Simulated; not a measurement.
## Antifluorite Rb₂S

Calculation: G0W0@PBEsol (unnamed code hard PAW, contour deformation, complete-basis limit).

Settings: largest k mesh 8×8×8 (not extrapolated in the mesh).

Cell (measured lattice):

```cif
data_Rb2S
_chemical_formula_sum 'Rb2 S1'
_space_group_name_H-M_alt 'P 1'
_space_group_IT_number 1
_cell_length_a 5.40923
_cell_length_b 5.40923
_cell_length_c 5.40923
_cell_angle_alpha 60.000
_cell_angle_beta 60.000
_cell_angle_gamma 60.000
loop_
_space_group_symop_operation_xyz
  'x, y, z'
loop_
_atom_site_label
_atom_site_type_symbol
_atom_site_fract_x
_atom_site_fract_y
_atom_site_fract_z
_atom_site_occupancy
Rb1 Rb 0.25000 0.25000 0.25000 1
Rb2 Rb 0.75000 0.75000 0.75000 1
S1 S 0.00000 0.00000 0.00000 1
```

For antifluorite Rb₂S, the band gap comes out as 3.65 eV.

Note: cell and atoms aren't relaxed at this level; the gap holds a correction of +0.17 eV to the complete basis.

Spin–orbit coupling is not included.

The computed numbers hold no vibrational or temperature effects.
